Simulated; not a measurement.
**ZrN under a change: tensor shear ε_xz = −0.15 %**

Take ZrN in the rock salt structure (space group Fm-3m, No. 225; a = 4.586 Å; relaxed with 0.1 eV smearing) as the base. Axes: x, y, z lie along the cube axes.

The change: a pure shear with ε_xz = ε_zx = -0.0015, atoms relaxed at fixed cell.

Level of theory: DFT with r2SCAN, PAW potentials and a 500 eV plane-wave cutoff, no spin-orbit coupling. k-mesh 22×22×22 (Γ-centred); smearing 0.1 eV (Fermi–Dirac).

The volume per atom stays 12.06 Å³ and the space group becomes Immm (No. 71) (base: Fm-3m (No. 225)). The shortest interatomic distance stays 2.293 Å and the energy hardly moves. The pressure (mean of the normal stresses, compression positive) remains 0.0 GPa and the band gap stays zero. The stress (xx, yy, zz, yz, xz, xy; compression positive) is (0.0, 0.0, 0.0, 0.0, 0.4, 0.0) GPa.

The cells carry an imposed strain or load. Whether these cells are dynamically stable was not tested. The final runs are not spin-polarised. An odd electron count without spin: ZrN.
